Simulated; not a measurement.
## What biaxial strain +1.15 %, plane normal [111], relaxed out of plane does to Pt

Start from Pt in the fcc (Cu type) structure (space group Fm-3m, No. 225; a = 3.942 Å; relaxed with 0.1 eV smearing). Axes: x, y, z lie along the cube axes.

It is then changed as follows: biaxial strain +1.15 %, plane normal [111], relaxed out of plane (Cartesian); in-plane vectors clamped, the third vector and the atoms free.

Method: r2SCAN (PAW; 500 eV plane waves; scalar-relativistic without spin-orbit coupling), earlier PAW set. Γ-centred 29×29×29 mesh, Fermi–Dirac width 0.1 eV.

- Volume per atom: 15.45 Å³ (base 15.31 Å³)
- Space group: R-3m (No. 166) (base Fm-3m (No. 225))
- Shortest interatomic distance: 2.773 Å (base 2.787 Å)
- Energy relative to the base (free energy F): +3.8 meV/atom
- Pressure (mean of the normal stresses, compression positive): -2.3 GPa (base 0.0 GPa)
- Band gap: zero (base zero)
- Out-of-plane strain: -1.35 %
- Ratio −ε⊥/ε∥: 1.18
- Mean in-plane stress (compression positive): -3.4 GPa

Whether these cells are dynamically stable was not tested. All final runs are without spin polarisation.
